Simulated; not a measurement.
# LiF: carrier doping

The parent structure is LiF in the rock salt structure (space group Fm-3m, No. 225; a = 4.008 Å).

Carriers are added at fixed cell with a uniform background; the Fermi–Dirac width is that of 300 K.

All numbers come from PBEsol (PAW, without spin-orbit coupling).

Notes on the quantities. Fermi level from band edge: Fermi level relative to the doped band's edge (positive inside the band; to 0.05 eV).

| case | Fermi level from band edge | gap between the host's bands |
|---|---|---|
| undoped | – | 9.05 eV |
| electrons 7.0×10^20 cm⁻³ | +0.30 eV | 9.03 eV |
| electrons 1.0×10^21 cm⁻³ | +0.40 eV | 9.02 eV |
| electrons 1.5×10^21 cm⁻³ | +0.50 eV | 9.01 eV |
| electrons 2.0×10^21 cm⁻³ | +0.60 eV | 8.99 eV |
| holes 7.0×10^20 cm⁻³ | -0.05 eV | 9.08 eV |
| holes 1.0×10^21 cm⁻³ | 0.00 eV | 9.10 eV |
| holes 1.5×10^21 cm⁻³ | 0.00 eV | 9.13 eV |
| holes 2.0×10^21 cm⁻³ | 0.00 eV | 9.15 eV |

Charged cell with a jellium background: band edges are those of the host's band count, energies are not comparable with the neutral cell, and many-body gap narrowing is missing. No phonon test of stability was made.
